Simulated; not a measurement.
We consider AlB2-type AlB₂, described by r²SCAN+rVV10 (PAW).

Numerical settings: plane-wave cutoff 600 eV, 24×24×16 k mesh (along the axes of the cell as run), Fermi–Dirac smearing 0.05 eV, scalar-relativistic PAW data made under PBE.

Starting structure:

```xyz
3
Lattice="3.0100 0.0000 0.0000 -1.5050 2.6067 0.0000 0.0000 0.0000 3.2600" Properties=species:S:1:pos:R:3 pbc="T T T"
Al     0.0000     0.0000     0.0000
B      1.5050     0.8689     1.6300
B      0.0000     1.7378     1.6300
```

Task: Into what structure does the relaxation of cell and atoms lead at this level, with the symmetry of the start kept?

Result: The volume drops by 1.0 %; final space group P6/mmm.
```xyz
3
Lattice="2.9914 0.0000 0.0000 -1.4957 2.5907 0.0000 0.0000 0.0000 3.2660" Properties=species:S:1:pos:R:3 pbc="T T T"
Al     0.0000     0.0000     0.0000
B      1.4957     0.8636     1.6330
B      0.0000     1.7271     1.6330
```

The program is a code for electronic structure.
